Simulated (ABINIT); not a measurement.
A self-consistent single point of TiS2 (P-3m1, 3 atoms in the cell) with ABINIT

Level of theory: PBE, norm-conserving pseudopotentials (PseudoDojo nc-sr-05 PBE standard) (plane waves; ABINIT).

Input:

```
# TiS2, PseudoDojo nc-sr-05 PBE standard
pp_dirpath "./"
pseudos "Ti.upf, S.upf"
acell 3.3397541118 3.3397541118 5.5825800000 Angstrom
rprim
         0.5000000000   -0.8660254038    0.0000000000
         0.5000000000    0.8660254038    0.0000000000
         0.0000000000    0.0000000000    1.0000000000
natom 3
ntypat 2
znucl 22 16
typat 1 2 2
xred
         0.0000000000    0.0000000000    0.0000000000
         0.3333333333    0.6666666667    0.2500000000
         0.6666666667    0.3333333333    0.7500000000
ecut 1143 eV
occopt 3
tsmear 0.00367493
nband 17
kptopt 1
ngkpt 11 11 6
nshiftk 1
shiftk 0 0 0
nstep 80
tolvrs 1.0e-12
prtwf 0
prtden 0
```

Log, with long lists cut:

```
 Symmetries : space group P-3 m 1 (#164); Bravais hP (primitive hexag.)

 -outvars: echo values of preprocessed input variables --------
            acell      6.3112206225E+00  6.3112206225E+00  1.0549547315E+01 Bohr
             ecut      4.20044789E+01 Hartree
              ixc     -101130
         kptrlatt       11    0    0      0   11    0      0    0    6
          kptrlen      6.32972839E+01
            natom           3
            nband          17
            ngfft          40      40      64
             nkpt          84
            nstep          80
             nsym          12
           ntypat           2
           occopt           3
            rprim      5.0000000000E-01 -8.6602540380E-01  0.0000000000E+00
                       5.0000000000E-01  8.6602540380E-01  0.0000000000E+00
                       0.0000000000E+00  0.0000000000E+00  1.0000000000E+00
          spgroup         164
           tolvrs      1.00000000E-12
           tsmear      3.67493000E-03 Hartree
            typat      1  2  2
             xred      0.0000000000E+00  0.0000000000E+00  0.0000000000E+00
                       3.3333333333E-01  6.6666666667E-01  2.5000000000E-01
                       6.6666666667E-01  3.3333333333E-01  7.5000000000E-01
            znucl       22.00000   16.00000

== DATASET  1 ==================================================================

 Real(R)+Recip(G) space primitive vectors, cartesian coordinates (Bohr,Bohr^-1):
 R(1)=  3.1556103 -5.4656774  0.0000000  G(1)=  0.1584480 -0.0914800  0.0000000
 R(2)=  3.1556103  5.4656774  0.0000000  G(2)=  0.1584480  0.0914800  0.0000000
 R(3)=  0.0000000  0.0000000 10.5495473  G(3)=  0.0000000  0.0000000  0.0947908
 Unit cell volume ucvol=  3.6390765E+02 bohr^3
 Angles (23,13,12)=  9.00000000E+01  9.00000000E+01  1.20000000E+02 degrees

 getcut: wavevector=  0.0000  0.0000  0.0000  ngfft=  40  40  64
         ecut(hartree)=     42.004   => boxcut(ratio)=   2.07938

12 -101130 2 -1 1586                          pspcod,pspxc,lmax,lloc,mmax
     nproj     2     2     2

12 -101130 2 -1 1148                          pspcod,pspxc,lmax,lloc,mmax
     nproj     2     2     2

   7.86360677E+02                                ecore*ucvol(ha*bohr**3)

_setup2: Arith. and geom. avg. npw (full set) are    4732.065    4732.056

--- !BeginCycle
solver: {iscf: 7, nstep: 80, nline: 4, wfoptalg: 0, }
tolerances: {tolvrs: 1.00E-12, }
...

     iter   Etot(hartree)      deltaE(h)  residm     vres2
 ETOT  1  -81.284372471279    -8.128E+01 1.382E-01 7.045E+02
 ETOT  2  -77.209714536051     4.075E+00 2.625E-01 3.946E+04
 ETOT  3  -81.498113780559    -4.288E+00 3.994E-02 1.581E+01
 ETOT  4  -81.501819991801    -3.706E-03 1.019E-02 1.179E+01
 ETOT  5  -81.502122607784    -3.026E-04 3.034E-03 3.167E+00
 ETOT  6  -81.502308095598    -1.855E-04 1.187E-03 5.986E-01
   [... 3 lines left out ...]
 ETOT 10  -81.502360070473    -6.514E-09 7.877E-05 1.306E-06
 ETOT 11  -81.502360070579    -1.064E-10 5.648E-05 3.931E-09
 ETOT 12  -81.502360070579    -5.684E-14 2.095E-05 3.545E-11
 ETOT 13  -81.502360070580    -6.395E-13 1.494E-05 1.204E-12
 ETOT 14  -81.502360070581    -8.811E-13 5.621E-06 4.606E-14

 At SCF step   14       vres2   =  4.61E-14 < tolvrs=  1.00E-12 =>converged.

 Cartesian components of stress tensor (hartree/bohr^3)
  sigma(1 1)= -2.39643268E-04  sigma(3 2)=  0.00000000E+00
  sigma(2 2)= -2.39643268E-04  sigma(3 1)=  0.00000000E+00
  sigma(3 3)= -2.65887932E-04  sigma(2 1)=  0.00000000E+00

 ----iterations are completed or convergence reached----

 reduced coordinates (array xred) for    3 atoms
       0.000000000000      0.000000000000      0.000000000000
       0.333333333333      0.666666666667      0.250000000000
       0.666666666667      0.333333333333      0.750000000000
 cartesian forces (eV/Angstrom) at end:
    1      0.00000000000000     0.00000000000000    -0.00000000000000
    2      0.00000000000000     0.00000000000000     0.60416396586553
    3     -0.00000000000000    -0.00000000000000    -0.60416396586553
 frms,max,avg= 2.8480562E-01 6.0416397E-01   0.000E+00  0.000E+00  0.000E+00 e/A
 length scales=  6.311220622481  6.311220622481 10.549547314925 bohr
              =  3.339754111800  3.339754111800  5.582580000000 angstroms
 Fermi (or HOMO) energy (hartree) =   0.22803   Average Vxc (hartree)=  -0.38589
 Eigenvalues (hartree) for nkpt=  84  k points:
 kpt#   1, nband= 17, wtk=  0.00138, kpt=  0.0000  0.0000  0.0000 (reduced coord)
  -1.88245   -1.01028   -1.00803   -1.00803   -0.28966   -0.22021    0.01983    0.12148
   0.12148    0.22950    0.23462    0.23462    0.24891    0.24891    0.26460    0.36614
   0.36614
      occupation numbers for kpt#   1
   2.00000    2.00000    2.00000    2.00000    2.00000    2.00000    2.00000    2.00000
   2.00000    0.80290    0.28506    0.28506    0.00679    0.00679    0.00010    0.00000
   0.00000
 prteigrs : prtvol=0 or 1, do not print more k-points.

--- !EnergyTerms
comment             : Components of total free energy in Hartree
kinetic             :  3.10750840897542E+01
hartree             :  2.30476997865645E+01
xc                  : -1.50531145395534E+01
Ewald energy        : -5.21060004477255E+01
psp_core            :  2.16087978938551E+00
local_psp           : -7.43737629998905E+01
non_local_psp       :  3.74749784612936E+00
internal            : -8.15017164753358E+01
'-kT*entropy'       : -6.43595244918969E-04
total_energy        : -8.15023600705808E+01
total_energy_eV     : -2.21779200537651E+03
band_energy         : -9.33264888474847E+00
...

-Cartesian components of stress tensor (GPa)         [Pressure=  7.3079E+00 GPa]
- sigma(1 1)= -7.05054718E+00  sigma(3 2)=  0.00000000E+00
- sigma(2 2)= -7.05054719E+00  sigma(3 1)=  0.00000000E+00
- sigma(3 3)= -7.82269173E+00  sigma(2 1)=  0.00000000E+00

 Calculation completed.
```

The run converged in 14 iterations.

The starting cell has typed, rounded lattice constants, without a prior relaxation at this level. Its lattice was rescaled by a random factor within 2.5 % of one. Spin polarisation is off, so a magnetic state, if there is one, cannot be reached. With a pressure of about 7 GPa the cell is away from its equilibrium volume at this level.

Cost on one core of a shared machine: roughly 6 min.
